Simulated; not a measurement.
1T (CdI2-type) MgBr2

All values below come from PBE-D3(BJ) (PAW).

Numerical settings: plane-wave cutoff 500 eV, scalar-relativistic PAW data made under PBE.

Cell (relaxed at this level):

```yaml
crystal:
  lattice:
    - [1.90995, -3.30813, 0.00000]
    - [1.90995, 3.30813, 0.00000]
    - [0.00000, 0.00000, 6.27468]
  atoms:
    - { symbol: Mg, position: [0.00000, 0.00000, 0.00000] }
    - { symbol: Br, position: [0.33333, 0.66667, 0.24081] }
    - { symbol: Br, position: [0.66667, 0.33333, 0.75919] }
```

```yaml
equilibrium_volume_per_atom: 26.43 Å³/atom
lattice_constant_a: 3.820 Å
lattice_parameter_c: 6.275 Å
```

Computed values are for the static lattice.
